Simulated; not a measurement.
The cell is made up: elements placed on another compound's structure type, so the phase may be hypothetical.

By PBEsol, the system below comes out a metal.

Without scattering a metal conducts by its projected Fermi surface.

Consider the following.

```yaml
crystal:
  lattice:
    - [2.95268, 0.00000, 0.00000]
    - [-1.47634, 5.20752, 0.00000]
    - [0.00000, 0.00000, 2.72024]
  atoms:
    - { symbol: Si, position: [0.00000, 0.00000, 0.00000] }
    - { symbol: Mn, position: [0.36550, 0.73099, 0.50000] }
    - { symbol: Mn, position: [0.63450, 0.26901, 0.50000] }
    - { symbol: B, position: [0.20606, 0.41212, 0.00000] }
    - { symbol: B, position: [0.79394, 0.58788, 0.00000] }
```

Space group of this cell: Cmmm. The cell was relaxed by PBE-D3(BJ).

Converged moments: a weak 0.31 μB on each Mn, parallel to each other, and close to zero on Si and B.

The current flows along the normal of the first two printed cell vectors. No spin-orbit coupling; the value is a mean over 0.1 eV about the Fermi level. The run is spin-polarised; the ferromagnetic order is imposed and was not compared with others.

Estimate the ballistic conductance per area that the program with PBEsol returns for this system.

0.73 × 10¹⁵ S/m² for both spins, 0.37 from spin up and 0.36 from spin down (polarisation 1 %).
